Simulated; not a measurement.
Starting structure for Ag on the (0001) surface of 4H silicon carbide (H on every top atom; a constructed slab, bottom: 1 H on 1 bottom sites), one in a cell of 33 Å², started at the site 'top H'.

```
CELL_PARAMETERS angstrom
      6.18818     0.00000     0.00000
     -3.09409     5.35912     0.00000
      0.00000     0.00000    30.00000
ATOMIC_POSITIONS crystal
  C  0.00000 0.00000 0.35699
  C  0.00000 0.50000 0.35699
  C  0.50000 0.00000 0.35699
  C  0.50000 0.50000 0.35699
  Si 0.33333 0.16667 0.37813
  Si 0.33333 0.66667 0.37813
  Si 0.83333 0.16667 0.37813
  Si 0.83333 0.66667 0.37813
  C  0.33333 0.16667 0.44144
  C  0.33333 0.66667 0.44144
  C  0.83333 0.16667 0.44144
  C  0.83333 0.66667 0.44144
  Si 0.00000 0.00000 0.46251
  Si 0.00000 0.50000 0.46251
  Si 0.50000 0.00000 0.46251
  Si 0.50000 0.50000 0.46251
  C  0.00000 0.00000 0.52569
  C  0.00000 0.50000 0.52569
  C  0.50000 0.00000 0.52569
  C  0.50000 0.50000 0.52569
  Si 0.16667 0.33333 0.54695
  Si 0.16667 0.83333 0.54695
  Si 0.66667 0.33333 0.54695
  Si 0.66667 0.83333 0.54695
  C  0.16667 0.33333 0.61039
  C  0.16667 0.83333 0.61039
  C  0.66667 0.33333 0.61039
  C  0.66667 0.83333 0.61039
  Si 0.00000 0.00000 0.63099
  Si 0.00000 0.50000 0.63099
  Si 0.50000 0.00000 0.63099
  Si 0.50000 0.50000 0.63099
  H  0.00000 0.00000 0.32024
  H  0.00000 0.50000 0.32024
  H  0.50000 0.00000 0.32024
  H  0.50000 0.50000 0.32024
  H  0.00000 0.00000 0.68097
  H  0.00000 0.50000 0.68097
  H  0.50000 0.00000 0.68097
  H  0.50000 0.50000 0.68097
  Ag 0.00000 0.50000 0.74097
```

The numbers are results of PBE (plane waves to 420 eV, PAW), not measurements.

Set-up: 41 atoms, 10.8 Å thick at the start with caps and adatoms under the adsorbate (thin: gaps and levels are the slab's own); mesh 4x4x1; 0.01 eV smearing; dipole correction on; 20 atoms held, the rest relaxed; start symmetry kept, larger cells not searched; spin-polarised, no spin-orbit, no U, no dispersion correction. Held atoms (counted from 1): 1, 2, 3, 4, 5, 6, 7, 8, 9, 10, 11, 12, 13, 14, 15, 16, 33, 34, 35, 36.

**Question.** Which atoms move most when this structure relaxes, how far, and what energy is gained?

**Answer.** the energy falls by 0.10 eV. Ag moves away from the surface and ends 2.08 Å above the H atom under it, with no true bond: the cell keeps a moment of 1 μB, like that of a free Ag atom. In PBE it is, or lies within 0.03 eV of, the lowest of the starts that converged. Moves over a fifth of the largest (Å, atoms counted from 1):

```csv
atom,Δx,Δy,Δz
Ag41,0.00,0.00,0.31
```

Path of the relaxation:

```tsv
step	E − E_final (eV)
1	0.103
2	0.019
3	0.003
4	0.001
5	0.000
6	0.000
```
